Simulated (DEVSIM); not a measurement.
## InP n-i-p diode

Structure: InP n-i-p diode, at 400 K.

| layer (left to right) | material | thickness (μm) | Nd (cm⁻³) | Na (cm⁻³) | τn (s) | τp (s) |
|---|---|---|---|---|---|---|
| 1 | InP | 0.130 | 1e17 | - | 8.9e-10 | 8.9e-10 |
| 2 | InP | 5.00 | - | 4.3e12 | 8.9e-10 | 8.9e-10 |
| 3 | InP | 1.00 | - | 1e18 | 8.9e-10 | 8.9e-10 |

Left contact: ohmic. Right contact: ohmic. Voltage is applied to the left contact. Recombination: SRH at mid-gap. Mobility is constant in doping.

This is a model device: material constants are rounded textbook-type values typed into the input, and sizes, dopings and lifetimes were drawn at random. Values at 300 K; Nc and Nv go as T^1.5, mobilities as T to minus their exponent, the gap by Varshni's rule with the affinity fixed.

```tsv
parameter	InP
gap (eV)	1.344
affinity (eV)	4.38
permittivity	12.5
Nc (cm⁻³)	5.7e17
Nv (cm⁻³)	1.1e19
μn (cm²/Vs)	5200
μp (cm²/Vs)	170
T exponent of μn	2
T exponent of μp	2
Varshni α (eV/K)	0.000363
Varshni β (K)	162
```

Model (solved in DEVSIM): 1D drift-diffusion, Boltzmann statistics, complete ionisation; no tunnelling, impact ionisation, image-force lowering or self-heating.

```json
{
 "potential_step_across_the_device_at_zero_bias": "1.139 V",
 "Dark forward voltage at 1 A/cm²": "0.592 V",
 "Dark forward voltage at 100 A/cm²": "0.997 V"
}
```

Dark reverse current:

```json
[
 {"V (V)": "0.40", "J (A/cm²)": "0.00032"},
 {"V (V)": "1.00", "J (A/cm²)": "0.00049"},
 {"V (V)": "2.00", "J (A/cm²)": "0.00062"},
 {"V (V)": "3.00", "J (A/cm²)": "0.00069"},
 {"V (V)": "4.00", "J (A/cm²)": "0.00073"},
 {"V (V)": "6.00", "J (A/cm²)": "0.00079"},
 {"V (V)": "8.00", "J (A/cm²)": "0.00082"},
 {"V (V)": "10.00", "J (A/cm²)": "0.00084"},
 {"V (V)": "13.00", "J (A/cm²)": "0.00086"},
 {"V (V)": "16.00", "J (A/cm²)": "0.00088"},
 {"V (V)": "20.00", "J (A/cm²)": "0.00089"}
]
```

Dark forward current:

```
V (V)  J (A/cm²)
-----  ---------
-0.05   -0.00016
-0.15    -0.0012
-0.25    -0.0064
-0.35     -0.032
-0.45      -0.15
-0.55      -0.59
-0.65       -2.0
-0.70       -3.5
-0.80        -11
-0.90        -33
-1.00       -100
-1.10       -320
-1.20       -900
-1.30      -2100
```
